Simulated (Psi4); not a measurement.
Psi4 1.11, TPSS/def2-svp: [GeH3][NH][GeH3], 10 atoms. The geometry is a generated start, not checked to be a minimum at this level.

```
Item                                                      Value
-------------------------------  ------------------------------
task                                                   gradient
method                                                     tpss
basis                                                  def2-svp
memory                                                     7 GB
scf_type                                           df (default)
guess                            auto, which took SAD (default)
diis_max_vecs                                      10 (default)
scf_initial_accelerator                         adiis (default)
e_convergence                                   1e-08 (default)
d_convergence                                   1e-08 (default)
basis functions (reference run)                             113
grid points (reference run)                             1821500
```

```xyz
10

Ge     1.5917     0.1972     0.2991
N      0.0834    -0.5148    -0.4191
Ge    -1.6340    -0.0290    -0.0936
H      2.7293    -0.3250    -0.5146
H      1.5807     1.6973     0.2948
H      1.7050    -0.2721     1.7191
H      0.2199    -1.0097    -1.2889
H     -2.4770    -1.2604    -0.2690
H     -2.1145     1.0391    -1.0354
H     -1.6845     0.4773     1.3074
```

Differences are taken against the run with dft_radial_points = 200, dft_spherical_points = 974, dft_pruning_scheme = none (default); no run here is proven converged. One run each, on a shared machine, so no times are given.

Settings tried, all else as in the reference:
- dft_radial_points = 75 (default), dft_spherical_points = 302 (default), dft_pruning_scheme = treutler
- dft_radial_points = 75 (default), dft_spherical_points = 302 (default), dft_pruning_scheme = robust
- dft_radial_points = 99, dft_spherical_points = 590
- dft_radial_points = 150, dft_spherical_points = 770
- dft_radial_points = 75 (default), dft_spherical_points = 434
- dft_radial_points = 35, dft_spherical_points = 110
- dft_radial_points = 25, dft_spherical_points = 50
- dft_radial_points = 99, dft_spherical_points = 590, dft_pruning_scheme = robust
- dft_radial_points = 75 (default), dft_spherical_points = 302 (default)
- dft_radial_points = 50, dft_spherical_points = 194
- dft_radial_points = 99, dft_spherical_points = 590, dft_pruning_scheme = treutler

**Question.** Which of these stay within 0.10 meV/atom in energy, 1.0 meV/Å in forces (largest component) of the reference run?

**Answer.** Within it: dft_radial_points = 150, dft_spherical_points = 770. At the edge (between 0.75 and 1.33 times the tolerance): dft_radial_points = 99, dft_spherical_points = 590; dft_radial_points = 99, dft_spherical_points = 590, dft_pruning_scheme = robust. Outside: dft_radial_points = 75 (default), dft_spherical_points = 434; dft_radial_points = 75 (default), dft_spherical_points = 302 (default); dft_radial_points = 75 (default), dft_spherical_points = 302 (default), dft_pruning_scheme = robust; dft_radial_points = 75 (default), dft_spherical_points = 302 (default), dft_pruning_scheme = treutler; dft_radial_points = 99, dft_spherical_points = 590, dft_pruning_scheme = treutler; dft_radial_points = 50, dft_spherical_points = 194; dft_radial_points = 35, dft_spherical_points = 110; dft_radial_points = 25, dft_spherical_points = 50.

```tsv
setting	grid points	energy against the reference	difference in forces (largest component)
the reference	1821500	—	—
dft_radial_points = 150, dft_spherical_points = 770	1086055	under 0.001 meV/atom	0.72 meV/Å
dft_radial_points = 99, dft_spherical_points = 590	550707	+0.0010 meV/atom	0.89 meV/Å
dft_radial_points = 99, dft_spherical_points = 590, dft_pruning_scheme = robust	386159	under 0.001 meV/atom	0.89 meV/Å
dft_radial_points = 75 (default), dft_spherical_points = 434	308593	+0.36 meV/atom	1.4 meV/Å
dft_radial_points = 75 (default), dft_spherical_points = 302 (default)	215325	+0.39 meV/atom	8.3 meV/Å
dft_radial_points = 75 (default), dft_spherical_points = 302 (default), dft_pruning_scheme = robust	147419	+0.40 meV/atom	8.4 meV/Å
dft_radial_points = 75 (default), dft_spherical_points = 302 (default), dft_pruning_scheme = treutler	118379	−0.32 meV/atom	63 meV/Å
dft_radial_points = 99, dft_spherical_points = 590, dft_pruning_scheme = treutler	287999	−0.93 meV/atom	81 meV/Å
dft_radial_points = 50, dft_spherical_points = 194	93480	−20 meV/atom	31 meV/Å
dft_radial_points = 35, dft_spherical_points = 110	37205	−180 meV/atom	15 meV/Å
dft_radial_points = 25, dft_spherical_points = 50	12089	+590 meV/atom	290 meV/Å
```

Total energies are compared; such shifts often cancel in part in energy differences. The gradients leave out the derivatives of the grid weights. The tolerance is a choice made for this comparison.
